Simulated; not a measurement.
Base system: Ca in the fcc (Cu type) structure (space group Fm-3m, No. 225; a = 5.5686 Å).

The other end (x = 1) is Mg in the fcc (Cu type) structure (space group Fm-3m, No. 225; a model cell, its experimental status unchecked): 22.77 Å³/atom, gap zero; this end may not be an ambient phase.

All numbers come from DFT with r2SCAN, PAW potentials and a 500 eV plane-wave cutoff, spin-orbit coupling left out, earlier PAW set.

For the base:

Volume per atom: 43.17 Å³

One thing is altered: a fraction x = 0.5 of the Ca sites is given to Mg, ordered in a cell of 4 atoms (starting symmetry C2/m) and fully relaxed.

Starting cell:

```yaml
crystal:
  lattice:
    - [0.00000, -2.54499, -2.54499]
    - [-2.54499, -2.54499, 5.08999]
    - [-5.08999, 2.54499, -2.54499]
  atoms:
    - { symbol: Ca, position: [0.00000, 0.00000, 0.00000] }
    - { symbol: Mg, position: [0.50000, 0.00000, 0.50000] }
    - { symbol: Mg, position: [0.75000, 0.50000, 0.25000] }
    - { symbol: Ca, position: [0.25000, 0.50000, 0.75000] }
```

Question: What happens to the volume per atom?

Answer: The volume per atom shrinks by 11.58 Å³ to 31.59 Å³.

Question: Estimate the effect on the mixing energy.

Answer: The mixing energy is -0.06 eV/atom (to 0.01 eV only: unlike meshes or grids) (against an end that may be hypothetical).

Each cell is one ordered arrangement of few atoms, which overstates ordering effects compared with a random alloy. On relaxing, the mixed cell distorted well away from the fcc arrangement (its shortest Mg-Mg distance is 3.10 Å, and its Mg-Ca distances start at 3.48 Å), so its volume and mixing energy are not those of an fcc alloy. Stability against further distortions was not tested. This is not the structure that Mg has at room temperature and ambient pressure.
